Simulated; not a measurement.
Given:

```
ZnPS3
1.0
    2.92018    -5.05881    -0.00070
    2.92018     5.05881    -0.00070
   -1.93060     0.00000     6.16198
Zn P S
2 2 6
Cartesian
  2.92018  -1.69801  -0.00070
  2.92018   1.69801  -0.00070
  3.90587   0.00000   5.06500
  0.00390   0.00000   1.09559
  2.92523   1.70488   4.56436
  0.98454  -1.70488   1.59622
  0.98454   1.70488   1.59622
  2.92523  -1.70488   4.56436
  3.87180   0.00000   1.58239
  0.03797   0.00000   4.57820
```

The numbers are results of r2SCAN, rigid bands (plane waves, PAW, scalar-relativistic), not measurements. Condition of this run: functional r2SCAN on the same cell. Geometry: cell and atoms relaxed with PBEsol+d3bj.

### Question
What conductivity effective mass do dilute electrons have at 300 K?

### Answer
0.39 (x), 0.57 (y), 2.3 (z) mₑ.

### Question
What conductivity effective mass do dilute holes have at 300 K?

### Answer
0.49 (x), 0.48 (y), 3.0 (z) mₑ.

### Question
And the band gap?

### Answer
2.62 eV at this level; semilocal functionals usually fall short of the measured gap.

Rigid bands, one relaxation time for all states, no polarons. Spin-orbit coupling is left out; where it splits the top of the valence band it changes the hole mass and lowers the gap by about a third of the splitting. Geometry: cell and atoms relaxed with PBEsol+D3(BJ).

Computed structure with no diffraction record at hand here (it may be known, metastable or hypothetical): ZnPS3 (C2/m). PBEsol with a dispersion correction tends to overbind, so the cell can be several per cent short, in bad cases over ten, which usually narrows a gap: ZnPS3 (C2/m).
